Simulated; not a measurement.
Ag on monolayer 1H MoS2, one in a 3x3 cell, energies for each (79.0 Å²). Energies are against an atom of fcc Ag, without zero-point or thermal terms; each row is named by its start.

Host crystal: monolayer 1H MoS2, with a band gap (PBE, scalar-relativistic without spin-orbit coupling).

Level of theory: PBE (plane waves to 420 eV, PAW).

Slab: 28 atoms; k 2x2x1, smearing 0.01 eV, dipole-corrected; 1 atoms held, the rest relaxed; each run with such symmetry as its start has; spin-polarised, no spin-orbit, no U, no dispersion correction.

A negative adsorption energy means that the adsorbate is more stable on the surface than in its reference. Starts that drift may end in the same place. Heights count from the host atoms within 0.3 Å of the top one. Moments of ungapped slabs depend on the mesh.

```csv
starting site,E_ads (eV),height (Å),nearest host atom (Å),bonded to,change of the vacuum step (eV),lateral drift (Å),moment (μB)
top S,___,2.52,S 2.53,S,-0.27,0.0,1.0
over Mo at depth 1.6 Å,2.06,___,S 2.75,3 S,-0.48,0.0,0.5
hollow S-S-S,2.00,2.07,S 2.75,3 S,-0.56,0.0,0.5
bridge S-S (span 3.2 Å),2.00,2.06,S 2.74,3 S,-0.56,0.9,0.5
```

Problem. What belongs in the gaps?

Solution. 
- top S, E_ads (eV): 2.18
- over Mo at depth 1.6 Å, height (Å): 2.05
